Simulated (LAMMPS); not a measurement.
Size effects in liquid Cu (melted from an fcc crystal) at 1490 K and zero pressure.

Level of theory: classical MD, pair style eam/alloy, file AlCu.eam.alloy (LAMMPS).

```
atoms                  volume  first peak of g(r)                        D(Cu)  rough cost (core-seconds per simulated ps)
-----  ----------------------  ------------------  ---------------------------  ------------------------------------------
108      13.98 ± 0.01 Å³/atom  2.53 Å, height 2.5    (4.2 ± 0.2) × 10^-5 cm²/s                                        0.15
256    14.021 ± 0.002 Å³/atom  2.49 Å, height 2.5    (4.7 ± 0.2) × 10^-5 cm²/s                                        0.26
4000   14.027 ± 0.001 Å³/atom  2.50 Å, height 2.5  (5.06 ± 0.01) × 10^-5 cm²/s                                           3
16384  14.026 ± 0.002 Å³/atom  2.50 Å, height 2.6  (5.48 ± 0.04) × 10^-5 cm²/s                                          40
```

Periodic images slow diffusion in small cells, by a term that falls as 1/L. The rise of D from 4000 to 16384 atoms is larger than this term gives, and the largest cell had the shortest run (30 ps), so that step shouldn't be read as a size effect alone. Costs are rough: with a short-ranged potential the work grows about linearly with the number of atoms, so the steeper last step in cost is not the method's scaling.

Errors of D are the spread over four groups of atoms in one short run; a floor of about 5 %, a picked value, is safer.

The ± values are statistical; the model's systematic error is not in them.
